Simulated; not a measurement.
Base system: CdSe in the zinc blende structure (space group F-43m, No. 216).

```
CdSe
1.0
    0.00000     3.09819     3.09819
    3.09819     0.00000     3.09819
    3.09819     3.09819     0.00000
Se Cd
1 1
Direct
  0.25000   0.25000   0.25000
  0.00000   0.00000   0.00000
```

Levels (PAW): PBE (420 eV, scalar-relativistic without spin-orbit coupling); PBEsol (420 eV, no spin-orbit coupling); r2SCAN (500 eV, no spin-orbit coupling); HSE06 (420 eV, scalar-relativistic without spin-orbit coupling).

Levels that relaxed their own cell: PBE and PBEsol.

```csv
level,band gap,lattice parameter a
PBE,0.49 eV,6.196 Å
PBEsol,0.48 eV,6.082 Å
r2SCAN,1.10 eV,–
HSE06,1.55 eV,–
```

Measured: band gap 1.77 eV (0 K or low temperature; as listed in arXiv:1206.3780); lattice parameter a 6.077 Å (room temperature; as listed in arXiv:1206.3780).

Computed minus measured — band gap: PBE -1.28 eV, PBEsol -1.29 eV, r2SCAN -0.67 eV, HSE06 -0.22 eV (closest: HSE06); lattice parameter a: PBE +2.0 %, PBEsol +0.1 % (closest: PBEsol). Measured values not marked as corrected hold thermal and zero-point effects that the static-lattice runs lack. A measured gap can be an optical one, lowered by exciton binding. Levels without spin-orbit coupling miss its lowering of the gap, often about a third of the valence-band splitting.

Single points use the geometry relaxed with PBEsol. Whether these cells are dynamically stable was not tested.
